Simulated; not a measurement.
Consider TlBr in the CsCl type structure (space group Pm-3m, No. 221).

```yaml
crystal:
  lattice:
    - [3.91453, 0.00000, 0.00000]
    - [0.00000, 3.91453, 0.00000]
    - [0.00000, 0.00000, 3.91453]
  atoms:
    - { symbol: Tl, position: [0.00000, 0.00000, 0.00000] }
    - { symbol: Br, position: [0.50000, 0.50000, 0.50000] }
```

Cartesian axes are those of the cell as printed.

All numbers come from PBEsol (PAW, without spin-orbit coupling).

Before the change:

* **Smallest direct gap**: 1.59 eV
* **Hole mass**: 0.20 mₑ along k, 0.43 mₑ across (at X)
* **Electron mass**: 0.14 mₑ along k, 0.20 mₑ across (at X)

Now apply this change: the cell is compressed by 1.50 % along z with no lateral relaxation; the atoms relax in the strained cell.

Task: How does this affect the smallest direct gap?

Result: The smallest direct gap shrinks by 0.08 eV, from 1.59 eV to 1.51 eV.

Task: What happens to the energy relative to the base?

Result: The energy goes up by 0.9 meV/atom.

Task: Estimate the effect on the hole mass.

Result: The hole mass goes from 0.20 mₑ along k, 0.43 mₑ across (at X) to 0.39 mₑ along x, 0.19 mₑ along y, 0.45 mₑ along z (at X).

Task: How does this affect the electron mass?

Result: The electron mass goes from 0.14 mₑ along k, 0.20 mₑ across (at X) to 0.13 mₑ along k, 0.20 mₑ across (at Z, the zone-boundary point along the compressed axis).

Spin-orbit coupling, missing from the scalar runs, can matter with Tl. Effective masses come from finite differences of ±0.01 Å⁻¹. Along k means along the line from Γ to the band edge. Stability against distortions was not tested.
